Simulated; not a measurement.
Start of a relaxation of fcc Al (0 0 1) on ceria (1 1 1) (film strained to the substrate, started from cuts of the bulks and a machine-learned relaxation), prepared with a machine-learned potential:

```
CELL_PARAMETERS angstrom
     10.22312     0.00000    -0.00210
      0.73022     3.79435    -0.00031
      2.61096     1.79071    28.66032
ATOMIC_POSITIONS crystal
  Ce 0.96757 0.08811 0.05004
  Ce 0.63347 0.73616 0.05127
  Ce 0.30346 0.40349 0.05052
  Ce 0.72174 0.13493 0.16210
  Ce 0.38748 0.80175 0.16200
  Ce 0.05480 0.47018 0.16265
  Ce 0.47492 0.19561 0.27123
  Ce 0.14202 0.86224 0.27139
  Ce 0.80813 0.52950 0.27121
  Ce 0.22883 0.25516 0.38053
  Ce 0.89499 0.92266 0.37996
  Ce 0.56231 0.58881 0.38035
  Ce 0.98340 0.31295 0.49165
  Ce 0.64810 0.98085 0.49220
  Ce 0.31465 0.64691 0.49158
  O  0.95258 0.04383 0.12808
  O  0.61853 0.70407 0.12886
  O  0.28184 0.37368 0.12842
  O  0.07695 0.52647 0.06130
  O  0.74311 0.17411 0.06469
  O  0.40930 0.84283 0.06702
  O  0.70329 0.09867 0.24239
  O  0.37043 0.76423 0.24259
  O  0.03705 0.43168 0.24271
  O  0.82728 0.56918 0.18709
  O  0.49300 0.23472 0.18670
  O  0.16046 0.90214 0.18745
  O  0.45678 0.15602 0.35555
  O  0.12347 0.82232 0.35569
  O  0.78909 0.49011 0.35517
  O  0.57954 0.62698 0.29982
  O  0.24679 0.29291 0.30005
  O  0.91304 0.96034 0.30003
  O  0.20757 0.20971 0.47603
  O  0.87251 0.87481 0.48062
  O  0.54116 0.54300 0.47746
  O  0.33330 0.68348 0.41395
  O  0.99735 0.35150 0.41393
  O  0.66649 0.01704 0.41430
  Al 0.85676 0.76850 0.66400
  Al 0.05556 0.17406 0.65634
  Al 0.25133 0.57552 0.65778
  Al 0.44628 0.97518 0.66224
  Al 0.64735 0.37109 0.66766
  Al 0.85721 0.31012 0.59277
  Al 0.06709 0.71229 0.58328
  Al 0.27372 0.10776 0.58570
  Al 0.47620 0.50400 0.58774
  Al 0.66585 0.90236 0.59808
  Al 0.81809 0.70207 0.80893
  Al 0.02073 0.10129 0.80464
  Al 0.22171 0.50053 0.80718
  Al 0.42133 0.90198 0.80920
  Al 0.61773 0.30254 0.81187
  Al 0.83675 0.23670 0.73570
  Al 0.03938 0.63728 0.73153
  Al 0.23550 0.03839 0.73304
  Al 0.43352 0.43821 0.73540
  Al 0.63493 0.83589 0.73866
  Al 0.79953 0.62825 0.95488
  Al 0.99209 0.03020 0.94443
  Al 0.18152 0.43271 0.95232
  Al 0.38356 0.84957 0.95591
  Al 0.58439 0.25394 0.95949
  Al 0.79720 0.17456 0.88226
  Al 0.00512 0.56671 0.87565
  Al 0.21013 0.96543 0.87919
  Al 0.40595 0.37353 0.88358
  Al 0.60328 0.77527 0.88718
```

Calculation: PBE (plane waves to 420 eV, PAW). Spin–orbit coupling is left out; the runs are not spin-polarised; cerium has no Hubbard term. The ceria layer ends on Ce at both faces and is short of oxygen (Ce15O24), so some Ce 4f states are filled; this level spreads these electrons out and leaves out their moments, which can change the energy and the structure. Its k-point mesh 3×7×1, Fermi–Dirac width 0.05 eV.

Held fixed: cell quantities a, b, gamma; free forces relaxed under 0.04 eV/Å.

Task: What does it relax into, and how much energy is released?

Result: The energy falls by 0.344 eV, and the end has space group P1.

```
CELL_PARAMETERS angstrom
     10.22301    -0.00012    -0.04879
      0.73017     3.79429    -0.02282
      2.48003     1.64579    28.78426
ATOMIC_POSITIONS crystal
  Ce 0.96137 0.04307 0.05093
  Ce 0.62724 0.70819 0.05208
  Ce 0.30019 0.37235 0.05125
  Ce 0.71880 0.10846 0.16247
  Ce 0.38464 0.77538 0.16256
  Ce 0.05243 0.44185 0.16271
  Ce 0.47453 0.17714 0.27119
  Ce 0.14130 0.84354 0.27156
  Ce 0.80787 0.51074 0.27125
  Ce 0.23129 0.24475 0.38029
  Ce 0.89681 0.91254 0.37994
  Ce 0.56338 0.57960 0.37999
  Ce 0.98954 0.31043 0.49064
  Ce 0.65188 0.98179 0.49144
  Ce 0.31668 0.64598 0.49160
  O  0.94944 0.01147 0.12727
  O  0.61456 0.67686 0.12868
  O  0.27919 0.34478 0.12839
  O  0.07355 0.48120 0.06346
  O  0.73828 0.14542 0.06655
  O  0.40222 0.81273 0.06879
  O  0.70287 0.07749 0.24243
  O  0.36893 0.74371 0.24272
  O  0.03584 0.41054 0.24280
  O  0.82570 0.54370 0.18673
  O  0.49126 0.20992 0.18692
  O  0.15751 0.87685 0.18721
  O  0.45823 0.14382 0.35552
  O  0.12412 0.81051 0.35591
  O  0.79055 0.47808 0.35574
  O  0.58003 0.61046 0.29984
  O  0.24676 0.27658 0.30010
  O  0.91298 0.94396 0.30013
  O  0.21338 0.20687 0.47399
  O  0.87568 0.87397 0.47788
  O  0.54411 0.54303 0.47741
  O  0.33634 0.67516 0.41419
  O  0.00040 0.34348 0.41442
  O  0.66741 0.01110 0.41503
  Al 0.85405 0.78443 0.66540
  Al 0.05217 0.18849 0.66092
  Al 0.24784 0.59026 0.66171
  Al 0.44581 0.98838 0.66626
  Al 0.64870 0.38546 0.66894
  Al 0.85563 0.31866 0.59488
  Al 0.06552 0.72128 0.58565
  Al 0.27133 0.11565 0.59029
  Al 0.47016 0.51198 0.59352
  Al 0.66230 0.91168 0.60134
  Al 0.82026 0.73180 0.80733
  Al 0.02148 0.13241 0.80464
  Al 0.22221 0.53153 0.80517
  Al 0.42282 0.92988 0.80807
  Al 0.62080 0.33021 0.80949
  Al 0.83627 0.25814 0.73647
  Al 0.03663 0.66002 0.73370
  Al 0.23492 0.06071 0.73410
  Al 0.43484 0.45904 0.73692
  Al 0.63557 0.85760 0.73834
  Al 0.80300 0.66980 0.95295
  Al 0.99758 0.07705 0.94078
  Al 0.18808 0.47851 0.94684
  Al 0.38555 0.87832 0.95192
  Al 0.58833 0.27508 0.95630
  Al 0.80238 0.20550 0.87916
  Al 0.00660 0.60566 0.87405
  Al 0.21160 0.00246 0.87530
  Al 0.41023 0.40068 0.88007
  Al 0.60658 0.80087 0.88272
```
